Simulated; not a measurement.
Starting geometry of a relaxation of a model of amorphous Si30N42 on fcc Rh (111), as a machine-learned potential (CHGNet) left it. It is a model cell: composition and starting density were chosen by hand.

```yaml
crystal:
  lattice:
    - [8.12466, 0.00000, 0.00000]
    - [0.00000, 9.38155, 0.00000]
    - [0.00000, 0.00000, 20.26486]
  atoms:
    - { symbol: Rh, position: [0.99080, 0.15818, 0.00944] }
    - { symbol: Rh, position: [0.16464, 0.40114, 0.00728] }
    - { symbol: Rh, position: [0.00888, 0.64994, 0.01863] }
    - { symbol: Rh, position: [0.17197, 0.91847, 0.01636] }
    - { symbol: Rh, position: [0.33336, 0.16325, 0.01625] }
    - { symbol: Rh, position: [0.49945, 0.41102, 0.01764] }
    - { symbol: Rh, position: [0.33333, 0.65822, 0.98905] }
    - { symbol: Rh, position: [0.50121, 0.91518, 0.01430] }
    - { symbol: Rh, position: [0.66426, 0.15755, 0.00916] }
    - { symbol: Rh, position: [0.82780, 0.41647, 0.99984] }
    - { symbol: Rh, position: [0.66332, 0.66269, 0.01716] }
    - { symbol: Rh, position: [0.83910, 0.90611, 0.02137] }
    - { symbol: Rh, position: [0.16173, 0.08135, 0.12502] }
    - { symbol: Rh, position: [0.99801, 0.33280, 0.12044] }
    - { symbol: Rh, position: [0.17737, 0.57695, 0.12291] }
    - { symbol: Rh, position: [0.00628, 0.82873, 0.12812] }
    - { symbol: Rh, position: [0.50412, 0.08153, 0.12459] }
    - { symbol: Rh, position: [0.33394, 0.32906, 0.12561] }
    - { symbol: Rh, position: [0.50023, 0.58069, 0.12509] }
    - { symbol: Rh, position: [0.33755, 0.82384, 0.12099] }
    - { symbol: Rh, position: [0.83382, 0.08418, 0.12787] }
    - { symbol: Rh, position: [0.67514, 0.32892, 0.12149] }
    - { symbol: Rh, position: [0.83277, 0.58147, 0.12275] }
    - { symbol: Rh, position: [0.66514, 0.83190, 0.13006] }
    - { symbol: Rh, position: [0.00054, 0.00093, 0.23583] }
    - { symbol: Rh, position: [0.16150, 0.24734, 0.23237] }
    - { symbol: Rh, position: [0.99782, 0.49797, 0.23106] }
    - { symbol: Rh, position: [0.16888, 0.74285, 0.23694] }
    - { symbol: Rh, position: [0.33458, 0.99513, 0.22929] }
    - { symbol: Rh, position: [0.50821, 0.25129, 0.23284] }
    - { symbol: Rh, position: [0.33435, 0.49879, 0.23533] }
    - { symbol: Rh, position: [0.49636, 0.74560, 0.23908] }
    - { symbol: Rh, position: [0.65915, 0.00239, 0.23794] }
    - { symbol: Rh, position: [0.83604, 0.24447, 0.24546] }
    - { symbol: Rh, position: [0.67102, 0.49708, 0.23250] }
    - { symbol: Rh, position: [0.83653, 0.74891, 0.23580] }
    - { symbol: Rh, position: [0.00178, 0.17475, 0.37409] }
    - { symbol: Rh, position: [0.15862, 0.41079, 0.33651] }
    - { symbol: Rh, position: [0.99741, 0.66429, 0.34936] }
    - { symbol: Rh, position: [0.17229, 0.91076, 0.34256] }
    - { symbol: Rh, position: [0.34434, 0.17060, 0.33600] }
    - { symbol: Rh, position: [0.50265, 0.41892, 0.33985] }
    - { symbol: Rh, position: [0.32104, 0.64823, 0.35920] }
    - { symbol: Rh, position: [0.50006, 0.91091, 0.35037] }
    - { symbol: Rh, position: [0.66219, 0.16834, 0.36975] }
    - { symbol: Rh, position: [0.83151, 0.41979, 0.34872] }
    - { symbol: Rh, position: [0.66735, 0.66452, 0.34449] }
    - { symbol: Rh, position: [0.83243, 0.92992, 0.34271] }
    - { symbol: Si, position: [0.28744, 0.04132, 0.64504] }
    - { symbol: Si, position: [0.42014, 0.73866, 0.64767] }
    - { symbol: Si, position: [0.92055, 0.88122, 0.79736] }
    - { symbol: Si, position: [0.30606, 0.97718, 0.80790] }
    - { symbol: Si, position: [0.51431, 0.39854, 0.79279] }
    - { symbol: Si, position: [0.13023, 0.39364, 0.74474] }
    - { symbol: Si, position: [0.44863, 0.20798, 0.71446] }
    - { symbol: Si, position: [0.89961, 0.05270, 0.60599] }
    - { symbol: Si, position: [0.57678, 0.83944, 0.90009] }
    - { symbol: Si, position: [0.12572, 0.29545, 0.59384] }
    - { symbol: Si, position: [0.80451, 0.28597, 0.51347] }
    - { symbol: Si, position: [0.80873, 0.75666, 0.66232] }
    - { symbol: Si, position: [0.30053, 0.54842, 0.53516] }
    - { symbol: Si, position: [0.07854, 0.21149, 0.85905] }
    - { symbol: Si, position: [0.54197, 0.69589, 0.44801] }
    - { symbol: Si, position: [0.13337, 0.70733, 0.75942] }
    - { symbol: Si, position: [0.98155, 0.51407, 0.60359] }
    - { symbol: Si, position: [0.66169, 0.02720, 0.47142] }
    - { symbol: Si, position: [0.46332, 0.25676, 0.55626] }
    - { symbol: Si, position: [0.35611, 0.26773, 0.91264] }
    - { symbol: Si, position: [0.79199, 0.03360, 0.88738] }
    - { symbol: Si, position: [0.64949, 0.55229, 0.56153] }
    - { symbol: Si, position: [0.64270, 0.52431, 0.88738] }
    - { symbol: Si, position: [0.00661, 0.83536, 0.43545] }
    - { symbol: Si, position: [0.51116, 0.72393, 0.76504] }
    - { symbol: Si, position: [0.32099, 0.99426, 0.46856] }
    - { symbol: Si, position: [0.81924, 0.17984, 0.74643] }
    - { symbol: Si, position: [0.01047, 0.82105, 0.93209] }
    - { symbol: Si, position: [0.11467, 0.81464, 0.57207] }
    - { symbol: Si, position: [0.04650, 0.51569, 0.87987] }
    - { symbol: N, position: [0.35532, 0.60655, 0.45665] }
    - { symbol: N, position: [0.27022, 0.12415, 0.85962] }
    - { symbol: N, position: [0.81147, 0.03546, 0.80046] }
    - { symbol: N, position: [0.13395, 0.86605, 0.80927] }
    - { symbol: N, position: [0.32355, 0.69175, 0.72227] }
    - { symbol: N, position: [0.70076, 0.63226, 0.49047] }
    - { symbol: N, position: [0.12169, 0.63060, 0.56735] }
    - { symbol: N, position: [0.84290, 0.48229, 0.90479] }
    - { symbol: N, position: [0.43858, 0.17286, 0.63162] }
    - { symbol: N, position: [0.63143, 0.36661, 0.54727] }
    - { symbol: N, position: [0.92971, 0.75983, 0.73331] }
    - { symbol: N, position: [0.12374, 0.65863, 0.92582] }
    - { symbol: N, position: [0.08641, 0.40998, 0.66178] }
    - { symbol: N, position: [0.29064, 0.36316, 0.54868] }
    - { symbol: N, position: [0.99997, 0.26561, 0.78164] }
    - { symbol: N, position: [0.49828, 0.88576, 0.45243] }
    - { symbol: N, position: [0.20866, 0.08238, 0.40313] }
    - { symbol: N, position: [0.60454, 0.78234, 0.68970] }
    - { symbol: N, position: [0.11423, 0.11516, 0.60695] }
    - { symbol: N, position: [0.83581, 0.83878, 0.87786] }
    - { symbol: N, position: [0.47297, 0.85663, 0.82468] }
    - { symbol: N, position: [0.62661, 0.26509, 0.75420] }
    - { symbol: N, position: [0.33519, 0.05107, 0.72997] }
    - { symbol: N, position: [0.34004, 0.35453, 0.74850] }
    - { symbol: N, position: [0.82559, 0.12225, 0.67178] }
    - { symbol: N, position: [0.55146, 0.66845, 0.92944] }
    - { symbol: N, position: [0.79851, 0.58955, 0.62364] }
    - { symbol: N, position: [0.92387, 0.86565, 0.60571] }
    - { symbol: N, position: [0.45655, 0.60763, 0.59029] }
    - { symbol: N, position: [0.96428, 0.36973, 0.55058] }
    - { symbol: N, position: [0.51210, 0.37176, 0.87829] }
    - { symbol: N, position: [0.14986, 0.89127, 0.49562] }
    - { symbol: N, position: [0.59249, 0.56996, 0.80045] }
    - { symbol: N, position: [0.94416, 0.13930, 0.91456] }
    - { symbol: N, position: [0.46356, 0.11569, 0.50090] }
    - { symbol: N, position: [0.09585, 0.54343, 0.79565] }
    - { symbol: N, position: [0.29441, 0.87068, 0.61494] }
    - { symbol: N, position: [0.79650, 0.10539, 0.53225] }
    - { symbol: N, position: [0.60381, 0.01923, 0.92642] }
    - { symbol: N, position: [0.81370, 0.90981, 0.43958] }
    - { symbol: N, position: [0.82330, 0.28438, 0.42345] }
    - { symbol: N, position: [0.15888, 0.36303, 0.90051] }
```

Computed with PBE, scalar-relativistic without spin-orbit coupling (plane waves to 420 eV, PAW). Sampling: a 2×2×1 Γ-centred mesh; Fermi-Dirac width 0.1 eV; no spin polarisation. The cell may change along c alone.

Bonds are counted up to Rh-Rh 3.12 Å, Rh-Si 2.78 Å, Rh-N 2.56 Å, Si-Si 2.60 Å, Si-N 2.14 Å, N-N 1.70 Å. Two cations that share two anions don't count as bonded, nor two that share one unless they lie closer than Rh-Rh 3.04 Å, Rh-Si 2.71 Å, Si-Si 2.38 Å.

Problem. What does the relaxation do?

Solution. The energy falls by 16 meV/atom in 17 steps, and the largest force component goes from 1.26 to 0.022 eV/Å. Self-consistency was reached. The volume changes by -0.6 %, to 1535.3 Å³ (the energy change holds a step of up to some meV/atom where a fresh plane-wave basis is taken at the new cell). Stress components of up to 2.3 GPa stay. Mean coordination at one set of cut-offs (metal atoms count anions alone where O, N, F or Cl are present; crystal and film together): Rh 0.38 to 0.40, Si 4.17 to 4.17, N 3.12 to 3.19.

Problem. Which 12 atoms move most, and how (Å, apart from the cell's own change and a common shift)?

Solution. 
| atom | dx | dy | dz |
|---|---|---|---|
| Si76 | 0.36 | 0.03 | -0.36 |
| N117 | 0.34 | -0.28 | 0.27 |
| Si57 | 0.28 | -0.11 | -0.06 |
| N82 | 0.00 | -0.02 | 0.25 |
| Rh9 | -0.04 | 0.08 | 0.21 |
| Rh37 | -0.01 | -0.01 | -0.21 |
| Rh34 | -0.02 | 0.04 | -0.19 |
| Rh45 | 0.03 | 0.00 | -0.18 |
| Rh8 | -0.11 | 0.02 | 0.13 |
| N89 | 0.12 | 0.08 | -0.08 |
| N84 | -0.03 | 0.16 | 0.01 |
| Rh48 | -0.07 | -0.14 | -0.04 |
